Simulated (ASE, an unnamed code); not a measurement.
One thermal frame of ZrB2 (AlB2 type), cell Zr36B72, started from the crystal [in the CHGNet run: it stayed crystalline; mean temperature 298 K (target 300 K); density 5.98 g/cm³], 300 K, computed in the unnamed code (plane waves, PAW) at several levels on the same positions and k-sampling (one point, (1/4, 1/4, 1/4)); no spin polarisation or spin-orbit coupling.

The frame comes from MD with CHGNet (ASE). The base level is PBE (cutoff 420 eV), whose static pressure on this k-sampling is -1.5 GPa. On the run's last frame a denser k-mesh moved the forces by 0.057 eV/Å rms, the static pressure by 0.01 GPa and the free energy by 1 meV/atom, which is about how far such values are converged. CHGNet's forces on these frames are only 0.53 times the DFT ones, so the atoms are displaced more than DFT's own dynamics would at this temperature. That check is the base level's. Differences between levels on one k-sampling err less than the absolute values. Cutoffs of the other levels: 500 eV for r2SCAN, the files' default (420 eV for most) otherwise. Volume per atom 10.44 Å³.

```tsv
level	static pressure less the base's (GPa)	rms force change from the base (eV/Å)	cost
PBE	0	0	(base)
r2SCAN	+0.0	0.02	about 3 core-minutes (a rough figure)
PBEsol	-4.7	0.01	very roughly 70 core-seconds
LDA	-9.3	0.03	roughly 70 core-seconds
```

The unnamed code is a program for electronic structure.
